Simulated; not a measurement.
System: rutile NiF2. Method: PBE0 (PAW).

Run with plane-wave cutoff 460 eV, 6×6×8 k mesh (along the axes of the cell as run), Fermi–Dirac smearing 0.01 eV, spin-polarised with parallel moments, scalar-relativistic PAW data made under PBE.

Cell (measured lattice):

```
CELL_PARAMETERS angstrom
      4.64980     0.00000     0.00000
      0.00000     4.64980     0.00000
      0.00000     0.00000     3.08380
ATOMIC_POSITIONS crystal
  Ni 0.00000 0.00000 0.00000
  Ni 0.50000 0.50000 0.50000
  F  0.30448 0.30448 0.00000
  F  0.80448 0.19552 0.50000
  F  0.19552 0.80448 0.50000
  F  0.69552 0.69552 0.00000
```
Starting moments (μB, in the order of the record's atoms Ni Ni F F F F): 2.0 2.0 0.0 0.0 0.0 0.0.

Q: Estimate the band gap that the calculation returns.

A: 
* **band gap**: 6.30 eV (on the SCF k mesh) (direct)

Note: the magnetic order was assumed, not searched for or taken from measurement; cell and atoms aren't relaxed at this level (largest force component 0.03 eV/Å, pressure 1.5 GPa).

The computed numbers hold no vibrational or temperature effects.
